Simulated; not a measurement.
The parent structure is Ti3Al (space group P6_3/mmc, No. 194; a = 5.7553 Å, c = 4.6546 Å).

Structures relaxed with PBE (PAW; 420 eV plane waves; spin-orbit coupling left out), earlier PAW set.

Base:

Simulated powder pattern, Mo Kα, λ = 0.71073 Å (kinematic, ideal powder, no thermal factors, no anomalous dispersion; the 10 strongest lines at most, above 2 %, up to 2θ = 40°):

| 2θ (°) | I/Imax (%) | hkl |
|---|---|---|
| 11.99 | 5.9 | (101) |
| 16.40 | 24 | (200) |
| 17.57 | 26 | (002) |
| 18.62 | 100 | (201) |
| 24.12 | 15 | (202) |
| 28.60 | 17 | (220) |
| 31.31 | 19 | (203) |
| 33.76 | 19 | (222) |
| 34.34 | 13 | (401) |
| 37.75 | 3.2 | (402) |

The change: every lattice vector is shortened by 2.87 %; the atoms relax in the strained cell.

After the change:

Simulated powder pattern, Mo Kα, λ = 0.71073 Å (kinematic, ideal powder, no thermal factors, no anomalous dispersion; the 10 strongest lines at most, above 2 %, up to 2θ = 40°):

```csv
2θ (°),I/Imax (%),hkl
12.35,6.0,(101)
16.88,24,(200)
18.09,26,(002)
19.17,100,(201)
24.84,15,(202)
29.46,17,(220)
32.25,19,(203)
34.79,19,(222)
35.39,13,(401)
38.91,3.1,(402)
```

The indices refer to the base's conventional cell; one index is shown for lines that coincide.

No phonon test of stability was made. The final runs are not spin-polarised.
